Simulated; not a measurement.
# MgS, response to strain

The parent structure is MgS in the rock salt structure (space group Fm-3m, No. 225).

```
CELL_PARAMETERS angstrom
      0.00000     2.60152     2.60152
      2.60152     0.00000     2.60152
      2.60152     2.60152     0.00000
ATOMIC_POSITIONS crystal
  Mg 0.00000 0.00000 0.00000
  S  0.50000 0.50000 0.50000
```

Cartesian axes are those of the cell as printed.

Strains are applied to the cell and any free atomic positions relax; under biaxial strain the out-of-plane vector relaxes too.

The values are results of DFT with r2SCAN, PAW potentials and a 500 eV plane-wave cutoff, no spin-orbit coupling, not measurements.

Candidates:
(a) biaxial strain −0.83 %, plane normal [111], relaxed out of plane
(b) biaxial strain −1.25 %, plane normal [111], relaxed out of plane
(c) biaxial strain −1.67 %, plane normal [111], relaxed out of plane
(d) biaxial strain −2.50 %, plane normal [111], relaxed out of plane

Notes on the quantities. energy relative to the base: free energy F.

Estimate the energy of each relative to the base, the relaxed unstrained parent, in meV/atom.

(a) biaxial strain −0.83 %, plane normal [111], relaxed out of plane (+1.4 meV/atom), (b) biaxial strain −1.25 %, plane normal [111], relaxed out of plane (+3.2 meV/atom), (c) biaxial strain −1.67 %, plane normal [111], relaxed out of plane (+5.7 meV/atom), (d) biaxial strain −2.50 %, plane normal [111], relaxed out of plane (+13 meV/atom)

No phonon test of stability was made.
